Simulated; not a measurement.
Structure of amorphous Ga48O70 (periodic cell):

```yaml
crystal:
  lattice:
    - [11.62445, 0.00000, 0.00000]
    - [0.00000, 11.62445, 0.00000]
    - [0.00000, 0.00000, 11.62445]
  atoms:
    - { symbol: Ga, position: [0.97760, 0.42672, 0.69307] }
    - { symbol: Ga, position: [0.67007, 0.63849, 0.16082] }
    - { symbol: Ga, position: [0.81204, 0.66344, 0.73995] }
    - { symbol: Ga, position: [0.50675, 0.78794, 0.50017] }
    - { symbol: Ga, position: [0.60640, 0.28378, 0.59234] }
    - { symbol: Ga, position: [0.31703, 0.97285, 0.39452] }
    - { symbol: Ga, position: [0.41945, 0.60309, 0.98530] }
    - { symbol: Ga, position: [0.64862, 0.53546, 0.43468] }
    - { symbol: Ga, position: [0.98591, 0.16058, 0.75573] }
    - { symbol: Ga, position: [0.91211, 0.58897, 0.01934] }
    - { symbol: Ga, position: [0.57101, 0.06926, 0.43681] }
    - { symbol: Ga, position: [0.80755, 0.06848, 0.01327] }
    - { symbol: Ga, position: [0.35004, 0.22083, 0.31112] }
    - { symbol: Ga, position: [0.95103, 0.56052, 0.48978] }
    - { symbol: Ga, position: [0.85281, 0.45290, 0.25929] }
    - { symbol: Ga, position: [0.14745, 0.46204, 0.91509] }
    - { symbol: Ga, position: [0.05410, 0.17655, 0.04699] }
    - { symbol: Ga, position: [0.57714, 0.00766, 0.88673] }
    - { symbol: Ga, position: [0.58889, 0.26180, 0.88276] }
    - { symbol: Ga, position: [0.03655, 0.66942, 0.25298] }
    - { symbol: Ga, position: [0.38395, 0.45683, 0.48475] }
    - { symbol: Ga, position: [0.24903, 0.20623, 0.84779] }
    - { symbol: Ga, position: [0.41717, 0.12267, 0.03497] }
    - { symbol: Ga, position: [0.07145, 0.74174, 0.64043] }
    - { symbol: Ga, position: [0.76353, 0.80285, 0.50074] }
    - { symbol: Ga, position: [0.34382, 0.78891, 0.75043] }
    - { symbol: Ga, position: [0.10847, 0.94308, 0.21698] }
    - { symbol: Ga, position: [0.64377, 0.52651, 0.90608] }
    - { symbol: Ga, position: [0.17203, 0.99215, 0.64578] }
    - { symbol: Ga, position: [0.93698, 0.91317, 0.80690] }
    - { symbol: Ga, position: [0.77939, 0.19189, 0.26692] }
    - { symbol: Ga, position: [0.21910, 0.22525, 0.55822] }
    - { symbol: Ga, position: [0.32842, 0.73299, 0.28732] }
    - { symbol: Ga, position: [0.36704, 0.34560, 0.05711] }
    - { symbol: Ga, position: [0.98064, 0.90323, 0.42573] }
    - { symbol: Ga, position: [0.18161, 0.69531, 0.06198] }
    - { symbol: Ga, position: [0.39825, 0.84437, 0.03526] }
    - { symbol: Ga, position: [0.60500, 0.82806, 0.72964] }
    - { symbol: Ga, position: [0.06280, 0.19356, 0.32000] }
    - { symbol: Ga, position: [0.16753, 0.97083, 0.94688] }
    - { symbol: Ga, position: [0.42920, 0.07993, 0.69415] }
    - { symbol: Ga, position: [0.45088, 0.49555, 0.25890] }
    - { symbol: Ga, position: [0.85382, 0.31518, 0.48885] }
    - { symbol: Ga, position: [0.51407, 0.49670, 0.71417] }
    - { symbol: Ga, position: [0.75358, 0.80200, 0.98375] }
    - { symbol: Ga, position: [0.69358, 0.93267, 0.25701] }
    - { symbol: Ga, position: [0.86567, 0.33676, 0.92977] }
    - { symbol: Ga, position: [0.21907, 0.53737, 0.64349] }
    - { symbol: O, position: [0.27152, 0.04901, 0.52632] }
    - { symbol: O, position: [0.47362, 0.13920, 0.84874] }
    - { symbol: O, position: [0.30685, 0.19734, 0.70105] }
    - { symbol: O, position: [0.56023, 0.33828, 0.73779] }
    - { symbol: O, position: [0.08312, 0.25511, 0.17585] }
    - { symbol: O, position: [0.25921, 0.90913, 0.25814] }
    - { symbol: O, position: [0.79589, 0.32834, 0.18797] }
    - { symbol: O, position: [0.39237, 0.48939, 0.11304] }
    - { symbol: O, position: [0.28060, 0.08525, 0.95333] }
    - { symbol: O, position: [0.81561, 0.56469, 0.14624] }
    - { symbol: O, position: [0.23141, 0.84490, 0.02484] }
    - { symbol: O, position: [0.50266, 0.26648, 0.02226] }
    - { symbol: O, position: [0.75947, 0.26685, 0.59788] }
    - { symbol: O, position: [0.88225, 0.54838, 0.65897] }
    - { symbol: O, position: [0.07301, 0.01418, 0.07451] }
    - { symbol: O, position: [0.74487, 0.79278, 0.66488] }
    - { symbol: O, position: [0.21607, 0.70188, 0.71231] }
    - { symbol: O, position: [0.41345, 0.72938, 0.14508] }
    - { symbol: O, position: [0.88064, 0.04697, 0.75107] }
    - { symbol: O, position: [0.09180, 0.14344, 0.63278] }
    - { symbol: O, position: [0.60612, 0.54256, 0.27446] }
    - { symbol: O, position: [0.63513, 0.84950, 0.88953] }
    - { symbol: O, position: [0.02113, 0.68360, 0.08461] }
    - { symbol: O, position: [0.95518, 0.76057, 0.75494] }
    - { symbol: O, position: [0.86162, 0.92059, 0.95821] }
    - { symbol: O, position: [0.98306, 0.45412, 0.96490] }
    - { symbol: O, position: [0.41848, 0.36216, 0.34709] }
    - { symbol: O, position: [0.09232, 0.18390, 0.88397] }
    - { symbol: O, position: [0.33523, 0.21335, 0.15145] }
    - { symbol: O, position: [0.01944, 0.82299, 0.28589] }
    - { symbol: O, position: [0.48728, 0.97792, 0.03303] }
    - { symbol: O, position: [0.63815, 0.69369, 0.46465] }
    - { symbol: O, position: [0.59560, 0.91985, 0.49440] }
    - { symbol: O, position: [0.65310, 0.58632, 0.75612] }
    - { symbol: O, position: [0.40809, 0.75132, 0.90006] }
    - { symbol: O, position: [0.42821, 0.08170, 0.34600] }
    - { symbol: O, position: [0.90075, 0.19745, 0.99903] }
    - { symbol: O, position: [0.23856, 0.58529, 0.96492] }
    - { symbol: O, position: [0.47822, 0.75765, 0.65889] }
    - { symbol: O, position: [0.25066, 0.38980, 0.55098] }
    - { symbol: O, position: [0.68197, 0.12124, 0.92941] }
    - { symbol: O, position: [0.38437, 0.58842, 0.37140] }
    - { symbol: O, position: [0.66264, 0.18003, 0.37256] }
    - { symbol: O, position: [0.25711, 0.34293, 0.93884] }
    - { symbol: O, position: [0.98317, 0.53700, 0.32065] }
    - { symbol: O, position: [0.09876, 0.94606, 0.80654] }
    - { symbol: O, position: [0.05561, 0.03231, 0.34052] }
    - { symbol: O, position: [0.90243, 0.71630, 0.48232] }
    - { symbol: O, position: [0.47710, 0.49665, 0.87619] }
    - { symbol: O, position: [0.38358, 0.54324, 0.63069] }
    - { symbol: O, position: [0.58808, 0.61349, 0.02757] }
    - { symbol: O, position: [0.55691, 0.97913, 0.72921] }
    - { symbol: O, position: [0.51140, 0.15584, 0.56693] }
    - { symbol: O, position: [0.12399, 0.46185, 0.75613] }
    - { symbol: O, position: [0.37304, 0.81831, 0.42034] }
    - { symbol: O, position: [0.71173, 0.38006, 0.92549] }
    - { symbol: O, position: [0.72148, 0.78899, 0.13928] }
    - { symbol: O, position: [0.80772, 0.65831, 0.91506] }
    - { symbol: O, position: [0.79398, 0.46537, 0.41810] }
    - { symbol: O, position: [0.78892, 0.05918, 0.17236] }
    - { symbol: O, position: [0.98651, 0.39420, 0.53565] }
    - { symbol: O, position: [0.20642, 0.22614, 0.39042] }
    - { symbol: O, position: [0.91822, 0.30730, 0.77814] }
    - { symbol: O, position: [0.31495, 0.94784, 0.72489] }
    - { symbol: O, position: [0.19680, 0.66435, 0.22206] }
    - { symbol: O, position: [0.55642, 0.43918, 0.52852] }
    - { symbol: O, position: [0.82554, 0.92933, 0.42728] }
    - { symbol: O, position: [0.09944, 0.60842, 0.55166] }
    - { symbol: O, position: [0.91144, 0.22656, 0.36932] }
    - { symbol: O, position: [0.07951, 0.88341, 0.55986] }
```

Level of theory: PBE, scalar-relativistic without spin-orbit coupling (plane waves to 420 eV, PAW). Neutral PBE cell, which sets pressure and energy: sampling: a 2×2×2 Γ-centred mesh; Fermi-Dirac width 0.02 eV; no spin polarisation. The usual formal charges leave 4 electrons over, so the level spacing at the Fermi energy parts defect or band states and needn't be the band gap.

The cell was made by melting and quenching with the CHGNet potential and then relaxed with DFT. O atoms were pushed apart under 1.9 Å during the dynamics, to hinder bonds among them. The hot cell started wider than the set density and was brought back towards it in steps. It is the lowest in DFT energy of 4 quenches. It is a model cell: composition and starting density were chosen by hand, and all elements were melted together. No dispersion term was used. Its density started from a set value of 4.62 and ended at 4.72 g/cm³. Cooling (nominally 180 K/ps over its main leg) ran many orders faster than in experiment, which tends to leave more defects and strain. Values belong to this one cell and scatter from quench to quench. The volume was free in the relaxation, at fixed shape.

### Question
Give the pressure, the energy against reference phases and the spacing of the highest filled and lowest empty levels.

### Answer

| Property | Result |
|---|---|
| Pressure on a 2×2×2 Γ-centred mesh | 0.03 GPa |
| Largest force and stress component on that mesh (the relaxation ran on the zone centre alone) | 0.14 eV/Å and 1.5 GPa |
| Energy relative to beta Ga2O3 + alpha gallium (lowest mix at this level among the phases computed, not always the ambient ones) | 0.144 eV/atom |
| Level spacing at the Fermi energy on a 2×2×2 Γ-centred mesh (PBE) | within the smearing (under twice its width) |

### Question
At PBE and the zone centre, how localised are the states just below and above the Fermi level (participation number: the atoms over which a state spreads)?

### Answer
The highest filled state is spread over 19.6 atoms' worth, largest on Ga46, with weights by element (charge in smoothed Voronoi cells) O 0.51, Ga 0.49. The lowest empty state is spread over 46.9 atoms' worth, largest on Ga16, with weights by element (charge in smoothed Voronoi cells) O 0.57, Ga 0.43.

The spare electrons fill defect levels or the bottom of the conduction band, . On the 2×2×2 mesh the levels at the Fermi energy are partly filled, whereas at the zone centre alone a spacing of 1.34 eV parts the filled levels from the empty ones.

Neighbours within Ga-Ga 2.68 Å, Ga-O 2.54 Å, O-O 1.58 Å count as bonded. Two cations that share two anions don't count as bonded, nor two that share one unless they lie closer than Ga-Ga 2.61 Å.
